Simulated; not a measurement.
ZnSe in the zinc blende type, held in plane at the (001) lattices named and relaxed along the normal at PBE; compressive side. Left out are strains over 5 %, unequal in-plane strains and gaps under 0.1 eV.

Levels used, each named beside its values: PBE (plane waves to 420 eV, PAW); HSE06 with spin-orbit coupling (plane waves to 420 eV, PAW). Geometries and values that name no level are of the first. Values not marked SOC have no spin–orbit coupling. HSE06 ran on meshes of its own (4×4×3); its edges and gaps are taken over the mesh and over extra points off it, mostly where PBE has its edges.

| in-plane lattice of | in-plane strain (%; cut off, not rounded, after the second decimal, so that -3 % reads -2.990) | HSE06+SOC gap (eV) |
|---|---|---|
| BeTe -3 % | -4.160 | 2.14 |
| ZnS +2 % | -3.140 | 2.14 |
| ZnSe -3 % | -2.990 | 2.14 |
| Ge -3 % | -2.430 | 2.14 |
| BeTe -1 % | -2.190 | 2.14 |
| ZnSe -2 % | -1.990 | 2.14 |
| Ge -2 % | -1.420 | 2.14 |
| BeTe | -1.200 | 2.14 |
| Ge -1 % | -0.4200 | 2.13 |
| BeTe +1 % | -0.2100 | 2.13 |

Question: Does y = a + b x describe these rows, with x the second column and y the third?

Answer: The values span 0.01 only, too little against rounding and scatter for a fit to tell much.
